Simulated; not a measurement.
Start from PbTiO₃ (space group P4mm, No. 99; a = 3.8604 Å, c = 4.2601 Å).

Levels (PAW): PBEsol (420 eV, without spin-orbit coupling); HSE06 (420 eV, spin-orbit coupling left out).

Its gap is 1.70 eV with PBEsol and 2.93 eV with HSE06.

Modification: a hydrostatic pressure of 30 GPa.

With PBEsol the gap becomes 1.32 eV.

Question: If the HSE06 correction stayed the same, what would the HSE06 gap be, and what does the HSE06 run give?

Answer: A rigid correction of +1.23 eV gives 2.55 eV. The HSE06 run gives 2.45 eV, so the correction itself changes by -0.10 eV.

Single points use the geometry relaxed with PBEsol. HSE06 gaps are upper bounds (no full band path). Spin-orbit coupling, missing from the scalar runs, can matter with Pb. Load acts through the strain it causes; cell and atoms are relaxed under it. Stability against distortions was not tested. No other phases were tried under pressure. The final runs are not spin-polarised.
